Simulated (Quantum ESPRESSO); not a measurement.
Input and output of a self-consistent single point for TlIO3 (R3m, 5 atoms in the cell) (Quantum ESPRESSO)

Method of the run: LDA (PZ), GBRV 1.5 ultrasoft (LDA) pseudopotentials (plane waves; Quantum ESPRESSO).

This input was run:

```fortran
&CONTROL
    calculation = 'scf'
    prefix = 'TlIO3'
    outdir = './work'
    pseudo_dir = './'
    tprnfor = .true.
    tstress = .true.
/
&SYSTEM
    ibrav = 5
    celldm(1) = 8.5372778884
    celldm(4) = 0.021341889903
    nat = 5
    ntyp = 3
    ecutwfc = 40
    ecutrho = 200
    occupations = 'smearing'
    smearing = 'fd'
    degauss = 0.00147
/
&ELECTRONS
    conv_thr = 1e-10
    mixing_beta = 0.5
/
ATOMIC_SPECIES
Tl   204.3800  tl_lda_v1.2.uspp.F.UPF
I    126.9045  i_lda_v1.uspp.F.UPF
O     15.9990  o_lda_v1.2.uspp.F.UPF
ATOMIC_POSITIONS {angstrom}
Tl    0.0000000000    0.0000000000    0.0699142238
I     0.0000000000    0.0000000000    4.0099602664
O     1.3949015038   -0.8053467587    4.8661897769
O     0.0000000000    1.6106935174    4.8661897769
O    -1.3949015038   -0.8053467587    4.8661897769
K_POINTS {automatic}
3 3 3  0 0 0
```

Log, with long lists cut:

```
     G-vector sticks info
     --------------------
     sticks:   dense  smooth     PW     G-vecs:    dense   smooth      PW
     Sum        1165     929    265                29693    21207    3221

     bravais-lattice index     =            5
     lattice parameter (alat)  =       8.5373  a.u.
     unit-cell volume          =     621.8213 (a.u.)^3
     number of atoms/cell      =            5
     number of atomic types    =            3
     number of electrons       =        38.00
     number of Kohn-Sham states=           23
     kinetic-energy cutoff     =      40.0000  Ry
     charge density cutoff     =     200.0000  Ry
     scf convergence threshold =      1.0E-10
     mixing beta               =       0.5000
     number of iterations used =            8  plain     mixing
     Exchange-correlation= SLA  PZ   NOGX NOGC
                           (   1   1   0   0   0   0   0)

     crystal axes: (cart. coord. in units of alat)
               a(1) = (   0.699521  -0.403868   0.589543 )
               a(2) = (   0.000000   0.807737   0.589543 )
               a(3) = (  -0.699521  -0.403868   0.589543 )

     reciprocal axes: (cart. coord. in units 2 pi/alat)
               b(1) = (  0.714775 -0.412676  0.565409 )
               b(2) = (  0.000000  0.825351  0.565409 )
               b(3) = ( -0.714775 -0.412676  0.565409 )

     ./tl_lda_v1.2.uspp.F.UPF
     Pseudo is Ultrasoft + core correction, Zval = 13.0
     Using radial grid of  899 points,  6 beta functions with:
     Q(r) pseudized with  6 coefficients,  rinner =    1.100   1.100   1.100
                                                       1.100   1.100

     ./i_lda_v1.uspp.F.UPF
     Pseudo is Ultrasoft + core correction, Zval =  7.0
     Using radial grid of  893 points,  6 beta functions with:
     Q(r) pseudized with  8 coefficients,  rinner =    1.500   1.500   1.500
                                                       1.500   1.500

     ./o_lda_v1.2.uspp.F.UPF
     Pseudo is Ultrasoft + core correction, Zval =  6.0
     Using radial grid of  737 points,  5 beta functions with:
     Q(r) pseudized with  8 coefficients,  rinner =    0.900   0.900   0.900
                                                       0.900   0.900

     atomic species   valence    mass     pseudopotential
     Tl               13.00   204.38000     Tl( 1.00)
     I                 7.00   126.90450     I ( 1.00)
     O                 6.00    15.99900     O ( 1.00)

      6 Sym. Ops. (no inversion) found

   Cartesian axes

     site n.     atom                  positions (alat units)
         1        Tl     tau(   1) = (   0.0000000   0.0000000   0.0154755  )
         2        I      tau(   2) = (   0.0000000   0.0000000   0.8876045  )
         3        O      tau(   3) = (   0.3087614  -0.1782635   1.0771309  )
         4        O      tau(   4) = (   0.0000000   0.3565269   1.0771309  )
         5        O      tau(   5) = (  -0.3087614  -0.1782635   1.0771309  )

     number of k points=     6  Fermi-Dirac smearing, width (Ry)=  0.0015
                       cart. coord. in units 2pi/alat
        k(    1) = (   0.0000000   0.0000000   0.0000000), wk =   0.0740741
        k(    2) = (  -0.2382584  -0.1375586   0.1884698), wk =   0.4444444
        k(    3) = (  -0.2382584   0.1375586   0.3769396), wk =   0.4444444
        k(    4) = (   0.2382584   0.4126757   0.0000000), wk =   0.4444444
        k(    5) = (   0.0000000   0.0000000   0.5654095), wk =   0.1481481
        k(    6) = (   0.4765168   0.2751171   0.1884698), wk =   0.4444444

     Dense  grid:    29693 G-vectors     FFT dimensions: (  40,  40,  40)

     Smooth grid:    21207 G-vectors     FFT dimensions: (  36,  36,  36)

     Initial potential from superposition of free atoms

     starting charge      37.9965, renormalised to      38.0000

     negative rho (up, down):  4.732E-02 0.000E+00

     Self-consistent Calculation

     iteration #  1     ecut=    40.00 Ry     beta= 0.50
     Davidson diagonalization with overlap
     ethr =  1.00E-02,  avg # of iterations =  2.0

     negative rho (up, down):  4.715E-02 0.000E+00

     total energy              =    -305.50405279 Ry
     estimated scf accuracy    <       1.66415877 Ry

     iteration #  2     ecut=    40.00 Ry     beta= 0.50
     Davidson diagonalization with overlap
     ethr =  4.38E-03,  avg # of iterations =  2.5

     negative rho (up, down):  4.696E-02 0.000E+00

     total energy              =    -306.04396686 Ry
     estimated scf accuracy    <       0.72846569 Ry

     iteration #  3     ecut=    40.00 Ry     beta= 0.50
     Davidson diagonalization with overlap
     ethr =  1.92E-03,  avg # of iterations =  2.0

     negative rho (up, down):  4.678E-02 0.000E+00

     total energy              =    -306.15115535 Ry
     estimated scf accuracy    <       0.01737922 Ry

   [... 7 blocks of this kind left out ...]

     iteration # 11     ecut=    40.00 Ry     beta= 0.50
     Davidson diagonalization with overlap
     ethr =  7.58E-13,  avg # of iterations =  5.7

     negative rho (up, down):  4.658E-02 0.000E+00

     total energy              =    -306.15951838 Ry
     estimated scf accuracy    <          1.1E-10 Ry

     iteration # 12     ecut=    40.00 Ry     beta= 0.50
     Davidson diagonalization with overlap
     ethr =  2.93E-13,  avg # of iterations =  2.5

     negative rho (up, down):  4.658E-02 0.000E+00

     End of self-consistent calculation

          k = 0.0000 0.0000 0.0000 (  2645 PWs)   bands (ev):

   -15.0666 -11.8432 -11.8432  -4.3872  -4.0589  -4.0589  -4.0172  -4.0172
    -4.0151  -1.2809  -1.1754  -1.1754   1.8821   3.2368   3.2368   3.4553
     3.4553   3.4992   3.8161  11.1836  11.4756  11.4757  11.8549

          k =-0.2383-0.1376 0.1885 (  2667 PWs)   bands (ev):

   -14.9370 -12.0534 -11.8380  -5.0319  -4.0660  -4.0528  -4.0290  -4.0158
    -3.9973  -1.2778  -1.0813   0.2171   1.6156   2.8992   3.1941   3.5840
     3.6068   3.8318   4.3743   9.3120   9.8286  11.1629  11.2493

   [... 4 blocks of this kind left out ...]

     the Fermi energy is     5.2245 ev

!    total energy              =    -306.15951838 Ry
     estimated scf accuracy    <          3.9E-13 Ry
     smearing contrib. (-TS)   =      -0.00000000 Ry
     internal energy E=F+TS    =    -306.15951838 Ry

     The total energy is F=E-TS. E is the sum of the following terms:
     one-electron contribution =     -61.03709762 Ry
     hartree contribution      =      55.56749856 Ry
     xc contribution           =    -130.77628511 Ry
     ewald contribution        =    -169.91363421 Ry

     convergence has been achieved in  12 iterations

     negative rho (up, down):  4.658E-02 0.000E+00

     Forces acting on atoms (cartesian axes, Ry/au):

     atom    1 type  1   force =     0.00000000    0.00000000    0.00424871
     atom    2 type  2   force =    -0.00000000   -0.00000000   -0.02130926
     atom    3 type  3   force =     0.01396866   -0.00806481    0.00568685
     atom    4 type  3   force =     0.00000000    0.01612961    0.00568685
     atom    5 type  3   force =    -0.01396866   -0.00806481    0.00568685

     Total force =     0.036738     Total SCF correction =     0.000001

     negative rho (up, down):  4.658E-02 0.000E+00
          total   stress  (Ry/bohr**3)                   (kbar)     P=      -33.48
  -0.00022321   0.00000000  -0.00000000          -32.84        0.00       -0.00
   0.00000000  -0.00022321  -0.00000000            0.00      -32.84       -0.00
  -0.00000000  -0.00000000  -0.00023641           -0.00       -0.00      -34.78

   JOB DONE.
```

The run converged in 12 iterations.

The starting cell comes from a database of computed structures (which also holds hypothetical and non-ambient phases and stackings), without a prior relaxation at this level. Its lattice was rescaled by up to half a per cent. With a pressure of about -3 GPa the cell is away from its equilibrium volume at this level.
